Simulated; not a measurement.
Band offset of Si/BeSe (110) on Si by the potential line-up, from a (110) superlattice of 7 layers of Si and 7 of BeSe (both in the zinc blende type), in-plane lattice that of Si, to which BeSe is strongly stretched (in its bulk cell too, so its edges are not those of unstrained BeSe); the cell holds Si14Be7Se7. Offsets are the edge of BeSe less that of Si.

Values marked by level come from PBE (plane waves to 420 eV, PAW); HSE06 (plane waves to 420 eV, PAW). Geometries and values that name no level are of the first. Spin–orbit coupling is left out; PBE gaps are too small against experiment. Its k-point mesh 6×5×1, Fermi–Dirac width 0.01 eV. HSE06 ran on meshes of its own (5×4×5, 5×4×6); its edges and gaps are taken over the mesh and over extra points off it, mostly where PBE has its edges.

| quantity (eV) | Si | BeSe |
|---|---|---|
| valence edge over the bulk's mean potential (HSE06) | 4.333 | 0.870 |
| conduction edge over the same (HSE06) | 5.494 | 4.172 |

In the superlattice the mean electrostatic potential energy in BeSe lies +2.055 eV against that in Si (PBE).

Problem. Work out the offsets and the type of alignment.

Solution. Valence: 0.870 − (4.333) + (+2.055) = -1.41 eV. Conduction: 4.172 − (5.494) + (+2.055) = +0.73 eV. The junction is type I (straddling).
